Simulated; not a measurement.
# TaC: x(W) = 0.25, 8 atoms, C2/m

Consider TaC in the rock salt structure (space group Fm-3m, No. 225; a = 4.476 Å).

The other end (x = 1) is WC in the rock salt structure (space group Fm-3m, No. 225; a model cell, its experimental status unchecked): 10.50 Å³/atom, gap zero; this end may not be an ambient phase.

Now apply this change: W replaces 25.0 % of the Ta, ordered in a cell of 8 atoms (starting symmetry C2/m) and fully relaxed.

Method: PBE (PAW; 420 eV plane waves; no spin-orbit coupling), earlier PAW set. Γ-centred 14×14×8 mesh, Fermi–Dirac width 0.05 eV, for the changed cell.

The density grows by 0.30 g/cm³, from 14.29 g/cm³ to 14.59 g/cm³ and the shortest interatomic distance shrinks by 0.036 Å to 2.202 Å. The band gap stays zero and the mixing energy amounts to -0.01 eV/atom (to 0.01 eV only: unlike meshes or grids) (against an end that may be hypothetical). The deviation of the volume from the linear (Vegard-type) interpolation is -0.1 % and the mean first-shell distances comes out as Ta–C 2.226 Å (end compound 2.238 Å), W–C 2.223 Å (end compound 2.190 Å).

These are small ordered cells, not random alloys; other orderings at the same x differ. Whether these cells are dynamically stable was not tested. All final runs are without spin polarisation. An odd electron count without spin: Ta3WC4 and TaC.
